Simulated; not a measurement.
Structures of equal composition on the (000-1) surface of 4H silicon carbide (C plane on top): (√3x√3)R30° C adatom at H3; (√3x√3)R30° C adatom at T4. The slabs share one bottom face, and each structure is named by its start. These are constructed structures in small cells; real faces may alloy, dewet or reconstruct in larger ones, and not all known structures of the face are among them. Slabs of about 11 Å, Fermi-Dirac smearing of 0.025 eV. Bottom of the slabs: H caps. Relaxed from the named starts with such symmetry as they have, on meshes of like density; energies extrapolated to zero smearing; spin only where a row says so; no spin-orbit coupling, no U. Brackets mark spin-polarised runs, whose order is one that fits the cell. Where a second, spin-polarised start was run, the lower counts.

Method: r2SCAN, at the PBE geometry (plane waves to 500 eV, PAW).

Q: Put the candidates in order of energy per 1x1 cell, lowest first, for r2SCAN, at the PBE geometry.

A: (√3x√3)R30° C adatom at T4 (0.000 eV (3 C–C bonds formed) [spin, 1.0 μB a cell], gap 1.36 eV on the mesh), (√3x√3)R30° C adatom at H3 (0.274 eV (3 C–C bonds formed) [spin start, no net moment], no gap on the mesh)
